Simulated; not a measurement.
Start of a relaxation of PtTe2 on PtTe2 on PtTe2 on PtTe2 on PtTe2 (PtTe2 octahedral (1T); facing atoms over hollows or bridges):

```
CELL_PARAMETERS angstrom
      3.97348     0.00000     0.00000
     -1.98674     3.44113     0.00000
      0.00000     0.00000    44.30000
ATOMIC_POSITIONS crystal
  Te 0.66667 0.33333 0.20316
  Pt 0.00000 0.00000 0.23454
  Te 0.33333 0.66667 0.26591
  Te 0.66667 0.33333 0.33589
  Pt 0.00000 0.00000 0.36727
  Te 0.33333 0.66667 0.39865
  Te 0.66667 0.33333 0.46862
  Pt 0.00000 0.00000 0.50000
  Te 0.33333 0.66667 0.53138
  Te 0.66667 0.33333 0.60135
  Pt 0.00000 0.00000 0.63273
  Te 0.33333 0.66667 0.66411
  Te 0.66667 0.33333 0.73409
  Pt 0.00000 0.00000 0.76546
  Te 0.33333 0.66667 0.79684
```

Method: PBE+D3(BJ) (plane waves to 420 eV, PAW). No spin–orbit coupling. Its k-point mesh 12×12×1, Fermi–Dirac width 0.05 eV. A dipole correction is on.

Held fixed: the whole cell; free forces relaxed under 0.012 eV/Å.

**Question.** What does it relax into, and how much energy is released?

**Answer.** The energy falls by 0.653 eV, and the end has space group P-3m1, which the start had and the run cannot lower; the largest move of an atom within the cell is 1.343 Å (Pt2).

```
CELL_PARAMETERS angstrom
      3.97348     0.00000     0.00000
     -1.98674     3.44113     0.00000
      0.00000     0.00000    44.30000
ATOMIC_POSITIONS crystal
  Te 0.66667 0.33333 0.23257
  Pt 0.00000 0.00000 0.26484
  Te 0.33333 0.66667 0.29598
  Te 0.66667 0.33333 0.35086
  Pt 0.00000 0.00000 0.38239
  Te 0.33333 0.66667 0.41413
  Te 0.66667 0.33333 0.46827
  Pt 0.00000 0.00000 0.50000
  Te 0.33333 0.66667 0.53173
  Te 0.66667 0.33333 0.58587
  Pt 0.00000 0.00000 0.61761
  Te 0.33333 0.66667 0.64914
  Te 0.66667 0.33333 0.70402
  Pt 0.00000 0.00000 0.73516
  Te 0.33333 0.66667 0.76743
```
